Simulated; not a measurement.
A stack in vacuum: Au-slab (3×3) on WS2 (√7×√7), started at antiparallel, shifted by (2/3,1/3) (WS2 trigonal-prismatic (1H); with S of the lower layer towards Au of the upper; layers strained to one cell); the local minimum reached from a spacing of 2.9 Å, and another start can end elsewhere.

The numbers are results of PBE+D3(BJ) (plane waves to 420 eV, PAW), not measurements. Spin–orbit coupling is left out; with elements this heavy it can move edges by tenths of an eV. Its k-point mesh 5×5×1, Fermi–Dirac width 0.05 eV. A dipole correction is on.

Question: Predict its spacing, binding and band alignment.

Answer: 
* **gap between facing atomic planes**: 2.84 Å
* **step of the vacuum level across the stack (top less bottom)**: +0.68 eV
* **in-plane strain of Au-slab against the same thin slab relaxed alone**: -1.2 %
* **interaction energy of the frozen layers**: -51.0 meV/Å²
* **interaction energy without the D3 term at this geometry**: +6.8 meV/Å²
* **work functions of the lower and upper faces**: 4.75 and 5.42 eV
* **estimate of the barrier from a rigid shift of the sheet's edges**: withheld, since binding this strong or this close can mix the sheet's bands with the metal's
* **work function of the free Au-slab face**: 5.31 eV
* **electron barrier by the Schottky–Mott rule, from the layers frozen as in the stack**: 1.54 eV
